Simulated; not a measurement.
Surface dipole of H on the unreconstructed (0001) surface of hexagonal WC (top plane W) against coverage, at the site 'hollow W-W-W', the lowest in the largest cell among the sites where it stayed whole and in place in three cells or more (slabs this thin don't tell apart sites within some 0.05 eV). Each cell holds one H; the change of the work function counts from the clean slab in the same cell, the adsorption energy from ½ H2(g) (no zero-point or thermal terms).

Method: PBE (plane waves to 420 eV, PAW).

Slabs of 7 planes (8.4 Å), the lower half held, dipole-corrected, Fermi-Dirac smearing 0.1 eV, no spin-orbit coupling.

| area an adsorbate A (Å²) | k-mesh | Δφ (eV) | E_ads (eV) | height (Å) | moment of the cell (μB) |
|---|---|---|---|---|---|
| 29.6 | 6x6 | -0.35 | -0.89 | 0.96 | no spin |
| 14.8 | 6x12 | -0.55 | -0.77 | 1.01 | no spin |
| 7.4 | 12x12 | -0.67 | -0.67 | 1.07 | no spin |

Problem. Work out the dipole that each adsorbate adds along the outward normal, from the Helmholtz relation, and say how it changes with coverage.

Solution. A sheet of dipoles p at n = 1/A per area shifts the vacuum level, Δφ = −e n p/ε₀, so p = −ε₀ A Δφ/e with ε₀ = 0.005526 e/(V·Å) and 1 e·Å = 4.803 D. A = 29.6 Å²: p = 0.057 e·Å = 0.27 D. A = 14.8 Å²: p = 0.045 e·Å = 0.22 D. A = 7.4 Å²: p = 0.027 e·Å = 0.13 D. The dipole points out of the surface at the lowest coverage (positive end outward, lowering the work function) and keeps 48 % of that size in the densest layer.

Topping's model of dipoles that weaken each other is not fitted: it wants three cells n × n with a clear dipole that keeps its sign and shrinks with coverage.

Binding. From the thinnest to the densest layer E_ads moves by 0.22 eV: binding is weaker in the densest layer. The k-meshes are equally dense in all three cells, but the slabs are thin, which leaves some hundredths of an eV open.
